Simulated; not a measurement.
# Thickness series in LaSb

Start from LaSb in the rock salt structure (space group Fm-3m, No. 225).

```yaml
crystal:
  lattice:
    - [0.00000, 3.22637, 3.22637]
    - [3.22637, 0.00000, 3.22637]
    - [3.22637, 3.22637, 0.00000]
  atoms:
    - { symbol: La, position: [0.00000, 0.00000, 0.00000] }
    - { symbol: Sb, position: [0.50000, 0.50000, 0.50000] }
```

Cartesian axes are those of the cell as printed.

Free-standing slabs (2 atom(s) a layer) normal to the z axis with 15 Å of vacuum; in-plane cell held at bulk.

Method: PBEsol (plane waves to 420 eV, PAW, no spin-orbit coupling).

Notes on the quantities. excess energy per area of both faces: slab less bulk energy over the cell's area: twice a surface energy; uncertain by up to 0.1 J/m².

| change | band gap | excess energy per area of both faces | shortest interatomic distance |
|---|---|---|---|
| base | zero | – | 6.097 bohr |
| 1 layer | 0.07 eV | – | 6.097 bohr |
| 2 layers | zero | 1.15 J/m² | 5.987 bohr |
| 3 layers | zero | 1.16 J/m² | 5.933 bohr |
| 4 layers | 0.07 eV | 1.2 J/m² | 5.958 bohr |
| 5 layers | zero | 1.2 J/m² | 5.940 bohr |
| 6 layers | zero | 1.2 J/m² | 5.940 bohr |
| 7 layers | zero | 1.2 J/m² | 5.938 bohr |

The excess energy carries the mismatch between the slab's and the bulk's meshes. With Sb present, leaving out spin-orbit coupling can change the band edges. Whether these cells are dynamically stable was not tested. The final runs are not spin-polarised. A zero or small gap of LaSb can be the functional's error rather than a property of the material.

The program is a code for electronic structure.
